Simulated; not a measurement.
Consider HfC in the rock salt structure (space group Fm-3m, No. 225; a = 4.6513 Å; relaxed with 0.1 eV smearing). Axes: x, y, z lie along the cube axes.

Calculations: DFT with PBE, PAW potentials and a 420 eV plane-wave cutoff, no spin-orbit coupling.

The change: tensile biaxial strain of 1.50 % in the plane normal to [001], as in epitaxy on a mismatched substrate; the out-of-plane cell vector and the atoms relax.

**Question.** Predict the new energy relative to the base.

**Answer.** The energy goes up by 9.4 meV/atom.

**Question.** What does the calculation give for the in-plane stress after the change?

**Answer.** The mean in-plane stress (compression positive) comes out as -7.7 GPa.

**Question.** Predict the new out-of-plane strain.

**Answer.** The out-of-plane strain is -0.59 %.

No phonon test of stability was made. All final runs are without spin polarisation.
